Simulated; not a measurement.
A computed series for LaCoO3: pressure series

Take LaCoO$_{3}$ (orthorhombic Imma cell, not the rhombohedral phase found in reality; 10 atoms a cell; ferromagnetic) as the base.

Cell and atoms are relaxed at each pressure.

Level of theory: PBEsol, scalar-relativistic without spin-orbit coupling.

Notes on the quantities. enthalpy: H = E + PV relative to the base's energy.

```json
[
 {"change": "base", "enthalpy": "–", "shortest interatomic distance": "1.915 Å", "density": "7.50 g/cm³", "magnetic state": "ferromagnetic"},
 {"change": "P = −1 GPa", "enthalpy": "-0.07 eV/atom", "shortest interatomic distance": "1.920 Å", "density": "7.45 g/cm³", "magnetic state": "ferromagnetic"},
 {"change": "P = 0.3 GPa", "enthalpy": "+0.02 eV/atom", "shortest interatomic distance": "1.914 Å", "density": "7.51 g/cm³", "magnetic state": "ferromagnetic"},
 {"change": "P = 0.7 GPa", "enthalpy": "+0.05 eV/atom", "shortest interatomic distance": "1.912 Å", "density": "7.52 g/cm³", "magnetic state": "ferromagnetic"},
 {"change": "P = 1.5 GPa", "enthalpy": "+0.10 eV/atom", "shortest interatomic distance": "1.909 Å", "density": "7.56 g/cm³", "magnetic state": "ferromagnetic"},
 {"change": "P = 3 GPa", "enthalpy": "+0.20 eV/atom", "shortest interatomic distance": "1.902 Å", "density": "7.61 g/cm³", "magnetic state": "ferromagnetic"},
 {"change": "P = 5 GPa", "enthalpy": "+0.34 eV/atom", "shortest interatomic distance": "1.893 Å", "density": "7.69 g/cm³", "magnetic state": "ferromagnetic"},
 {"change": "P = 7.5 GPa", "enthalpy": "+0.50 eV/atom", "shortest interatomic distance": "1.884 Å", "density": "7.78 g/cm³", "magnetic state": "ferromagnetic"},
 {"change": "P = 10 GPa", "enthalpy": "+0.66 eV/atom", "shortest interatomic distance": "1.878 Å", "density": "7.90 g/cm³", "magnetic state": "non-magnetic"}
]
```

The k-mesh was thinned below the usual density for a cell of low symmetry. Each relaxation kept the symmetry of its starting cell; stability was not tested. Starting moments died away in a run here; a magnetic solution may still exist. No Hubbard U is applied, and the spin state is the run's own (LaCoO3 ferromagnetic; LaCoO3 non-magnetic); real LaCoO3 is a low-spin, non-magnetic insulator at low temperature, whereas the base here is a ferromagnetic metal.
